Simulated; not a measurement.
# Response to strain in Ru

The reference is Ru in the hcp (Mg type) structure (space group P6_3/mmc, No. 194; a = 2.6756 Å, c = 4.2237 Å; relaxed with 0.1 eV smearing). Axes: x lies along a and z along c of the hexagonal cell.

Strains are applied to the cell and any free atomic positions relax; under biaxial strain the out-of-plane vector relaxes too.

Level of theory: LDA, scalar-relativistic without spin-orbit coupling.

Candidates:
(a) biaxial strain −2.50 %, plane normal [001], relaxed out of plane
(b) biaxial strain −1.00 %, plane normal [001], relaxed out of plane
(c) biaxial strain +3.00 %, plane normal [001], relaxed out of plane
(d) biaxial strain +2.50 %, plane normal [001], relaxed out of plane

**Question.** Order them by out-of-plane strain, highest first.

**Answer.** (a) biaxial strain −2.50 %, plane normal [001], relaxed out of plane (+1.38 %), (b) biaxial strain −1.00 %, plane normal [001], relaxed out of plane (+0.55 %), (d) biaxial strain +2.50 %, plane normal [001], relaxed out of plane (-1.38 %), (c) biaxial strain +3.00 %, plane normal [001], relaxed out of plane (-1.66 %)

No phonon test of stability was made. The final runs are not spin-polarised.
